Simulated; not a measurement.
## (MgO)5/(ZnO)7 wurtzite (0001) superlattice on GaN (MgO held in this type, which need not be the stable form)

A (0001) superlattice of 5 layers of MgO and 7 of ZnO (both in the wurtzite type), in-plane lattice that of GaN; the cell holds Mg5O12Zn7 (MgO held in this type, which need not be the stable form). Offsets are the edge of ZnO less that of MgO.

Methods: PBE (plane waves to 420 eV, PAW); HSE06 (plane waves to 420 eV, PAW). Geometries and values that name no level are of the first. Spin–orbit coupling is left out; PBE gaps are too small against experiment. Its k-point mesh 9×9×1, Fermi–Dirac width 0.01 eV. HSE06 ran on meshes of its own (9×9×4); its edges and gaps are taken over the mesh and over extra points off it, mostly where PBE has its edges.

| Property | Value |
|---|---|
| period | 32.04 Å |
| in-plane lattice vector | 3.218 Å |
| strain of bulk ZnO held on this lattice, in plane and along the normal | -1.87 %, then +1.69 % |
| PBE gap of the superlattice over the mesh and listed points off it | 0.95 eV |
| slope of the mean potential energy in MgO | +3.1 MV/cm × e |
| slope of the mean potential energy in ZnO | -1.9 MV/cm × e |
| valence offset, ZnO less MgO (PBE) | +1.26 eV |
| valence offset, ZnO less MgO (HSE06 edges on the PBE line-up) | +1.23 eV |
| conduction offset, ZnO less MgO (HSE06 edges on the PBE line-up) | -1.73 eV |
| alignment (HSE06 edges on the PBE line-up) | type I (straddling) |

```yaml
crystal:
  lattice:
    - [3.21814, 0.00000, 0.00000]
    - [-1.60907, 2.78699, 0.00000]
    - [0.00000, 0.00000, 32.04251]
  atoms:
    - { symbol: Mg, position: [0.33333, 0.66667, 0.99749] }
    - { symbol: O, position: [0.33333, 0.66667, 0.05959] }
    - { symbol: Mg, position: [0.66667, 0.33333, 0.08009] }
    - { symbol: O, position: [0.66667, 0.33333, 0.14214] }
    - { symbol: Mg, position: [0.33333, 0.66667, 0.16265] }
    - { symbol: O, position: [0.33333, 0.66667, 0.22469] }
    - { symbol: Mg, position: [0.66667, 0.33333, 0.24520] }
    - { symbol: O, position: [0.66667, 0.33333, 0.30725] }
    - { symbol: Mg, position: [0.33333, 0.66667, 0.32785] }
    - { symbol: O, position: [0.33333, 0.66667, 0.39002] }
    - { symbol: Zn, position: [0.66667, 0.33333, 0.41205] }
    - { symbol: O, position: [0.66667, 0.33333, 0.47440] }
    - { symbol: Zn, position: [0.33333, 0.66667, 0.49592] }
    - { symbol: O, position: [0.33333, 0.66667, 0.55833] }
    - { symbol: Zn, position: [0.66667, 0.33333, 0.57987] }
    - { symbol: O, position: [0.66667, 0.33333, 0.64227] }
    - { symbol: Zn, position: [0.33333, 0.66667, 0.66381] }
    - { symbol: O, position: [0.33333, 0.66667, 0.72621] }
    - { symbol: Zn, position: [0.66667, 0.33333, 0.74775] }
    - { symbol: O, position: [0.66667, 0.33333, 0.81016] }
    - { symbol: Zn, position: [0.33333, 0.66667, 0.83167] }
    - { symbol: O, position: [0.33333, 0.66667, 0.89409] }
    - { symbol: Zn, position: [0.66667, 0.33333, 0.91572] }
    - { symbol: O, position: [0.66667, 0.33333, 0.97799] }
```
